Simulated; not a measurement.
Consider the following.

```
CELL_PARAMETERS angstrom
      4.02856    -0.02651     0.01116
     -0.02651     4.01341     0.00458
      0.01116     0.00458     4.02696
ATOMIC_POSITIONS crystal
  K  0.00000 0.00000 0.00000
  Nb 0.50000 0.50000 0.50000
  O  0.00000 0.50000 0.50000
  O  0.50000 0.50000 0.00000
  O  0.50000 0.00000 0.50000
```

No spin polarisation.

Level of theory: PBEsol, no spin-orbit coupling, earlier PAW set. Settings: 8×8×8 k-points, 0.05 eV Fermi–Dirac smearing.

Predict the smallest direct gap.

2.09 eV.

Estimate the gap character.

Indirect, R₂ → Γ.

Predict the stress (xx, yy, zz, yz, xz, xy; compression positive).

(-5.28, -4.13, -5.16, -0.21, -0.51, 1.21) GPa.

The cells carry an imposed strain or load. Stability against distortions was not tested. The cell was made from KNbO3 in the cubic perovskite structure (space group Pm-3m, No. 221) by this change: strain tensor (xx, yy, zz, yz, xz, xy) = (+1.05, +0.67, +1.01, +0.12, +0.28, −0.67) %. Many cubic perovskites are stable only at high temperature; tilts and polar distortions were not tested. This is not the structure that KNbO3 has at room temperature and ambient pressure.
